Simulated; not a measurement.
The reference is LiFeP (space group P4/nmm, No. 129; non-magnetic).

```
LiFeP
1.0
    3.64623     0.00000     0.00000
    0.00000     3.64623     0.00000
    0.00000     0.00000     5.82187
Li Fe P
2 2 2
Direct
  0.00000   0.50000   0.65402
  0.50000   0.00000   0.34598
  0.00000   0.00000   0.00000
  0.50000   0.50000   0.00000
  0.50000   0.00000   0.79288
  0.00000   0.50000   0.20712
```

Cartesian axes are those of the cell as printed.

Computed with PBEsol (PAW, spin-orbit coupling left out).

For the base:

The shortest interatomic distance comes out as 2.186 Å and the pressure is 0.0 GPa.

The change: compressive biaxial strain of 1.85 % in the plane normal to [001], as in epitaxy on a mismatched substrate; the out-of-plane cell vector and the atoms relax.

Q: How does this affect the shortest interatomic distance?

A: The shortest interatomic distance drops by 0.0055 Å to 2.180 Å.

Q: How does this affect the pressure?

A: The pressure (mean of the normal stresses, compression positive) goes from zero to 2.8 GPa.

Without a gap, meshes like the base's 13×13×8 leave anisotropic stresses uncertain by several tenths of a GPa, and small strain energies with them. Whether these cells are dynamically stable was not tested. Starting moments died away, wholly or in part, for the base; another magnetic solution may exist. All final runs are without spin polarisation.
